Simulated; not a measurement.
Starting structure for the (301) surface of tetragonal indium in its 1x1 cell, outermost plane spacing 1.08 Å in the ideal cut.

```yaml
crystal:
  lattice:
    - [3.32928, 0.00000, 0.00000]
    - [1.66464, 7.61907, 0.00000]
    - [0.00000, 0.00000, 26.00000]
  atoms:
    - { symbol: In, position: [0.68258, 0.63484, 0.31257] }
    - { symbol: In, position: [0.36516, 0.26969, 0.35422] }
    - { symbol: In, position: [0.04773, 0.90453, 0.39587] }
    - { symbol: In, position: [0.73031, 0.53937, 0.43752] }
    - { symbol: In, position: [0.41289, 0.17422, 0.47917] }
    - { symbol: In, position: [0.09547, 0.80906, 0.52083] }
    - { symbol: In, position: [0.77805, 0.44390, 0.56248] }
    - { symbol: In, position: [0.46063, 0.07875, 0.60413] }
    - { symbol: In, position: [0.14320, 0.71359, 0.64578] }
    - { symbol: In, position: [0.82578, 0.34843, 0.68743] }
```

Method: PBE (plane waves to 420 eV, PAW).

Model: 10-atom slab, 9.7 Å thick at the start (thin: gaps and levels are the slab's own), 12x5x1 mesh, Fermi-Dirac 0.1 eV, dipole correction, all atoms relaxed; held to the part of the start's symmetry that mesh and held atoms allow; no spin, no spin-orbit, no U.

### Question
Which atoms move most when this structure relaxes, how far, and what energy is gained?

### Answer
the energy falls by 0.071 eV. Moves over a fifth of the largest (Å, atoms counted from 1):

```csv
atom,Δx,Δy,Δz
In2,0.01,0.25,0.13
In9,-0.01,-0.25,-0.13
In1,0.01,0.20,0.16
In3,0.01,0.24,-0.10
In8,-0.01,-0.24,0.10
In10,-0.01,-0.20,-0.16
In4,0.01,0.14,0.10
In7,-0.01,-0.14,-0.10
```

Path of the relaxation:

```
step  E − E_final (eV)  largest force component (eV/Å)
----  ----------------  ------------------------------
1                0.071                           0.124
2                0.032                           0.083
3                0.009                           0.064
4                0.002                           0.031
5                0.000                           0.006
```
